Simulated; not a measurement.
Consider a 40-atom cell of (Ga,Al)2O3 started in the beta-gallia structure, site fractions Ga 0.500, Al 0.500, short-range order 0.00 in the first shell of the mixed sites (0 is random, a negative value favours unlike neighbours), space group P1 at the end. Its start:

```yaml
crystal:
  lattice:
    - [-0.00027, -6.01052, -0.00020]
    - [11.82683, 0.00043, -2.92286]
    - [-0.00336, 0.00019, 5.77328]
  atoms:
    - { symbol: Ga, position: [0.00511, 0.09009, 0.79743] }
    - { symbol: Ga, position: [0.49603, 0.09019, 0.79467] }
    - { symbol: Al, position: [0.25170, 0.59242, 0.79660] }
    - { symbol: Al, position: [0.74785, 0.59193, 0.79732] }
    - { symbol: Al, position: [0.00458, 0.90671, 0.20445] }
    - { symbol: Ga, position: [0.49484, 0.90854, 0.20467] }
    - { symbol: Ga, position: [0.25186, 0.41165, 0.20484] }
    - { symbol: Ga, position: [0.74759, 0.41183, 0.20360] }
    - { symbol: Al, position: [0.00083, 0.65877, 0.31423] }
    - { symbol: Al, position: [0.49936, 0.65961, 0.31311] }
    - { symbol: Al, position: [0.25015, 0.15887, 0.32325] }
    - { symbol: Ga, position: [0.75071, 0.15629, 0.31376] }
    - { symbol: Ga, position: [0.00012, 0.34681, 0.68787] }
    - { symbol: Al, position: [0.49895, 0.34579, 0.67870] }
    - { symbol: Al, position: [0.24880, 0.83645, 0.67735] }
    - { symbol: Ga, position: [0.75189, 0.83826, 0.69193] }
    - { symbol: O, position: [0.01029, 0.16620, 0.11428] }
    - { symbol: O, position: [0.49065, 0.16092, 0.11444] }
    - { symbol: O, position: [0.25030, 0.65821, 0.10828] }
    - { symbol: O, position: [0.74984, 0.66059, 0.10853] }
    - { symbol: O, position: [0.01126, 0.83663, 0.89559] }
    - { symbol: O, position: [0.48960, 0.83242, 0.88710] }
    - { symbol: O, position: [0.25959, 0.34047, 0.88596] }
    - { symbol: O, position: [0.73942, 0.33846, 0.88558] }
    - { symbol: O, position: [0.00843, 0.17337, 0.56141] }
    - { symbol: O, position: [0.49192, 0.17607, 0.56478] }
    - { symbol: O, position: [0.24720, 0.67247, 0.56624] }
    - { symbol: O, position: [0.75236, 0.67005, 0.56232] }
    - { symbol: O, position: [0.00933, 0.82261, 0.42548] }
    - { symbol: O, position: [0.49074, 0.82098, 0.43305] }
    - { symbol: O, position: [0.25861, 0.32647, 0.43620] }
    - { symbol: O, position: [0.74109, 0.32963, 0.44073] }
    - { symbol: O, position: [0.99974, 0.50092, 0.25838] }
    - { symbol: O, position: [0.49989, 0.50368, 0.26325] }
    - { symbol: O, position: [0.24037, 0.99831, 0.25754] }
    - { symbol: O, position: [0.75856, 0.99065, 0.25145] }
    - { symbol: O, position: [0.99969, 0.51167, 0.74850] }
    - { symbol: O, position: [0.49981, 0.50766, 0.74700] }
    - { symbol: O, position: [0.25045, 0.99543, 0.73733] }
    - { symbol: O, position: [0.75052, 0.00194, 0.74280] }
```

The mixing enthalpy is taken against the end members in the beta-gallia type (which need not be the stable form of Al2O3), relaxed in the same cell and mesh.

Computed with PBE (plane waves to 420 eV, PAW). Scalar-relativistic, without spin–orbit coupling; PBE gaps are too small against experiment. Its k-point mesh 4×2×4, Fermi–Dirac width 0.01 eV.

```csv
end member,weight,volume per atom (Å³)
Ga2O3,0.500,10.97
Al2O3,0.500,9.65
```

### Question
Predict the alloy's volume, bond lengths, mixing enthalpy and gap.

### Answer
The volume per atom is 10.27 Å³ and the Al–O bonds is 1.908 Å on average, from 1.776 to 2.091 (42). The Ga–O bonds comes out as 1.935 Å on average, from 1.841 to 2.151 (38). The mixing enthalpy per site of the mixed sublattice is 12 meV and the departure of the mean lattice parameter from Vegard's line comes out as under 0.15 %, inside the noise of the relaxations. The PBE gap over the mesh and listed points off it comes out as 2.91 eV.
